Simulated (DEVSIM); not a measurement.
System: TiN/Al2O3/SiO2/p-Si capacitor, at 300 K.

```tsv
layer (left to right)	material	thickness (nm)	Na (cm⁻³)
1	Al2O3	3.40	-
2	SiO2	1.30	-
3	Si	9700	3.5e15
```

Metal gate on the left, work function 4.7 eV. Fixed charge at the semiconductor interface 2.8e12 cm⁻² (in units of +e); interface traps 6e10 cm⁻² eV⁻¹, uniform in energy, neutral level at 0.5 of the gap above the valence band.

The device is made up for the run: typed textbook-type constants, with dimensions and the other settings drawn at random. Values at 300 K.

```tsv
parameter	Al2O3	SiO2	Si
gap (eV)	6.8	9	1.124
affinity (eV)	1.35	0.9	4.05
permittivity	9	3.9	11.7
Nc (cm⁻³)	-	-	2.86e19
Nv (cm⁻³)	-	-	3.1e19
```

Model (solved in DEVSIM): 1D Poisson equation in equilibrium, Boltzmann statistics, complete ionisation; no quantum confinement or tunnelling. Metal contacts follow the ideal Schottky-Mott rule: no Fermi-level pinning, no interface dipoles.

The interface trap density was swept, all else fixed.

| interface trap density (cm^-2 eV^-1) | minimum of the low-frequency capacitance (μF/cm²) | flat-band voltage (V) | threshold voltage (band bending 2φF) (V) |
|---|---|---|---|
| 0 | 0.0236 | -0.60 | 0.08 |
| 1e10 | 0.0251 | -0.60 | 0.08 |
| 6e10 | 0.0327 | -0.60 | 0.08 |
| 1e11 | 0.0388 | -0.60 | 0.08 |
| 3e11 | 0.0681 | -0.61 | 0.09 |
| 1e12 | 0.160 | -0.64 | 0.12 |
| 2e12 | 0.270 | -0.68 | 0.16 |

From the first row to the last the minimum of the low-frequency capacitance goes from 0.0236 to 0.270. From the first row to the last the flat-band voltage goes from -0.60 to -0.68.
